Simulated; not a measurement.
## Amorphous Si$_{40}$C$_{24}$

Preparation: random packing, a CHGNet melt and quench, and a DFT relaxation. The hot cell started wider than the set density and was brought back towards it in steps. It is the lowest in DFT energy of 2 quenches. It is a model cell: composition and starting density were chosen by hand, and all elements were melted together. No dispersion term was used. It was annealed in between by ab initio MD, 161 steps of 1.5 fs from 1925 K.

Level of theory: PBE, scalar-relativistic without spin-orbit coupling (plane waves to 420 eV, PAW). Geometry, pressure, stress and energy are those of the PBE run. Its sampling: a 2×2×2 Γ-centred mesh; Fermi-Dirac width 0.05 eV; no spin polarisation. The levels at the Fermi energy are partly filled. A closed spacing in one fast-quenched cell at PBE doesn't show the material to be a metal.

```yaml
number_of_atoms_in_the_cell: 64
Density (volume relaxed, without dispersion): 2.71 g/cm³
volume_per_atom: 13.53 Å³
Pressure on a 2×2×2 Γ-centred mesh: 0.02 GPa
Largest force and stress component on that mesh (the relaxation ran on one k-point at (1/4, 1/4, 1/4)): 0.23 eV/Å and 2.9 GPa
Energy relative to 6H silicon carbide + silicon (lowest mix at this level among the phases computed, not always the ambient ones): 0.542 eV/atom
Gap on a 2×2×2 Γ-centred mesh (PBE): within the smearing (under twice its width)
```

Cut-offs for bonds: Si-Si 2.74 Å, Si-C 2.18 Å, C-C 1.76 Å.

| Quantity | Value |
|---|---|
| Mean coordination of Si | 4.55 (2 with 3, 18 with 4, 16 with 5, 4 with 6) |
| Mean coordination of C | 3.83 (4 with 3, 20 with 4) |
| Mean Si-Si bond | 2.475 Å (spread 0.112 Å, 53 counted) |
| Mean Si-C bond | 1.913 Å (spread 0.046 Å, 76 counted) |

Its density started from a set value of 2.73 g/cm³. The quench (nominally 210 K/ps over its main leg) was far faster than any real one, so the model tends to hold more defects than a real film. Values belong to this one cell and scatter from quench to quench. The volume was free in the relaxation, at fixed shape. Stress components on the final sampling reach 2.9 GPa. On a 2×2×2 Γ-centred mesh force components of up to 0.23 eV/Å stay, since the relaxation ran on one k-point at (1/4, 1/4, 1/4).
